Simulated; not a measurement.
Base system: YN in the rock salt structure (space group Fm-3m, No. 225; a = 4.896 Å). Axes: x, y, z lie along the cube axes.

The values are results of r2SCAN, PAW, 500 eV (spin-orbit coupling left out), not measurements.

Perturbation: tensor shear ε_xy = +0.57 % (engineering shear γ = 0.0114), atoms relaxed at fixed cell.

Task: Predict the stress tensor and what it implies for the stiffness.

Result: Stress of the strained cell less that of the base (GPa, compression positive):
```
   0.01   -1.50    0.00
  -1.50    0.01    0.00
   0.00    0.00   -0.01
```

Then −Δσ/γ with γ = 2ε = 0.0114 gives relaxed-ion elastic constants: C66 ≈ 132 GPa.

Whether these cells are dynamically stable was not tested.
